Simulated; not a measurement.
A computed series for K: response to strain

The parent structure is K in the bcc (W type) structure (space group Im-3m, No. 229; a = 5.215 Å; relaxed with 0.1 eV smearing).

Strains are applied to the cell and any free atomic positions relax.

Computed with PBEsol (PAW; 420 eV plane waves; no SOC).

Notes on the quantities. energy relative to the base: free energy F.

```
case                      energy relative to the base  volume per atom  pressure
------------------------  ---------------------------  ---------------  --------
base                                       0 meV/atom         70.90 Å³   0.0 GPa
isotropic strain −3.00 %                          ___         64.71 Å³   0.4 GPa
isotropic strain −2.50 %                          ___         65.71 Å³   0.3 GPa
isotropic strain −1.50 %                +1.9 meV/atom         67.76 Å³   0.2 GPa
isotropic strain −1.00 %                +0.9 meV/atom         68.79 Å³   0.1 GPa
isotropic strain −0.50 %                +0.3 meV/atom         69.84 Å³   0.1 GPa
isotropic strain +0.50 %                +0.1 meV/atom         71.97 Å³   0.0 GPa
isotropic strain +1.00 %                +0.6 meV/atom         73.05 Å³  -0.1 GPa
isotropic strain +1.50 %                +1.4 meV/atom         74.14 Å³  -0.1 GPa
isotropic strain +3.00 %                +5.7 meV/atom         77.47 Å³  -0.3 GPa
```

Task: Fill in the withheld entries from the trend.

Result: 
- isotropic strain −3.00 %, energy relative to the base: +7.6 meV/atom
- isotropic strain −2.50 %, energy relative to the base: +5.3 meV/atom

No phonon test of stability was made.
